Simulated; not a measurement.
The reference is HfO2 (space group Pca2_1, No. 29; a = 5.294 Å, b = 5.070 Å, c = 5.102 Å).

Computed with plane-wave PAW DFT at the PBE level (unnamed code 420 eV), scalar-relativistic without spin-orbit coupling, earlier PAW set.

Base values:

- Density: 10.21 g/cm³
- Band gap: 4.39 eV
- Valence-band top at Γ: 0.00, -0.07, -0.18 eV
- Smallest direct gap: 4.59 eV
- Gap character: indirect, Γ → k = (0.200, 0.400, 0.400) in the run's primitive reciprocal basis

Perturbation: full substitution Hf → Zr, then cell and atoms are relaxed.

Task: What happens to the density?

Result: The density decreases by 4.33 g/cm³ to 5.88 g/cm³.

Task: Predict the new band gap.

Result: The band gap shrinks by 0.52 eV to 3.87 eV.

Task: What happens to the valence-band top at Γ?

Result: The valence-band top at Γ (three highest levels, from the VBM) goes from 0.00, -0.07, -0.18 eV to 0.00, -0.12, -0.25 eV.

Task: Estimate the effect on the smallest direct gap.

Result: The smallest direct gap shrinks by 0.59 eV to 4.00 eV.

Task: How does this affect the gap character?

Result: The gap character is unchanged: indirect, Γ → k = (0.200, 0.400, 0.400) in the run's primitive reciprocal basis.

The conduction-band minimum is the lowest point found on a Γ-centred 5×5×5 k-mesh, so its position is known only to the mesh spacing, and a small shift between the two oxides would not show. Spin-orbit coupling, missing from the scalar runs, can matter with Hf. Whether these cells are dynamically stable was not tested. This is not the structure that ZrO2 has at room temperature and ambient pressure. This is not the structure that HfO2 has at room temperature and ambient pressure.
